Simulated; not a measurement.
N vacancy in the NiAs-type model of MoN (P6_3/mmc) (start: the N site; 96-site cell, 4×4×3 shifted sampling), N-rich (Δμ(N) = 0.00 eV; only phases computed here count, gases as isolated molecules at 0 K). The numbers are results of PBE, PAW (plane waves to 420 eV), not measurements. In charge state 0 (not spin-polarised) the formation energy is 1.29 eV. The crystal has 4.97 × 10^22 N sites per cm³. Reference phases: N2 molecule in a box. The relaxation kept the symmetry of the site. The host isn't quite at rest in this cell, so its own relaxation may make the formation energy too low and the concentration from it too high.

Q: Estimate the equilibrium concentration at 1100 K in the dilute limit, leaving out vibrational entropy and degeneracy.

A: kT = 0.0948 eV; c = N exp(−E_f / kT) = 4.97 × 10^22 × exp(−13.6) ≈ 6 × 10^16 cm^-3. An error of 0.2 eV in E_f moves this by a factor of 8.
